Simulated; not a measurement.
The parent structure is HfN in the rock salt structure (space group Fm-3m, No. 225; relaxed with 0.1 eV smearing).

```
HfN
1.0
    0.00000     2.27408     2.27408
    2.27408     0.00000     2.27408
    2.27408     2.27408     0.00000
Hf N
1 1
Direct
  0.00000   0.00000   0.00000
  0.50000   0.50000   0.50000
```

Cartesian axes are those of the cell as printed.

Level of theory: PBE (plane waves to 420 eV, PAW, no spin-orbit coupling).

Strains are applied to the cell and any free atomic positions relax; under biaxial strain the out-of-plane vector relaxes too.

One change was made to it. Results:

| quantity | base | after |
|---|---|---|
| energy relative to the base (free energy F) | 0 meV/atom | +17 meV/atom |
| volume per atom | 11.76 Å³ | 12.14 Å³ |

**Question.** Which of these changes matches the shifts?
(A) biaxial strain +2.00 %, plane normal [001], relaxed out of plane
(B) biaxial strain +2.50 %, plane normal [001], relaxed out of plane
(C) biaxial strain −2.00 %, plane normal [001], relaxed out of plane
(D) biaxial strain +0.50 %, plane normal [001], relaxed out of plane

**Answer.** A, biaxial strain +2.00 %, plane normal [001], relaxed out of plane. For comparison, the energy relative to the base in the other runs: biaxial strain +2.50 %, plane normal [001], relaxed out of plane gives +27 meV/atom; biaxial strain +0.50 %, plane normal [001], relaxed out of plane gives +1.2 meV/atom; biaxial strain −2.00 %, plane normal [001], relaxed out of plane gives +20 meV/atom.

No phonon test of stability was made. The final runs are not spin-polarised. An odd electron count without spin: HfN.

The program is an electronic-structure code.
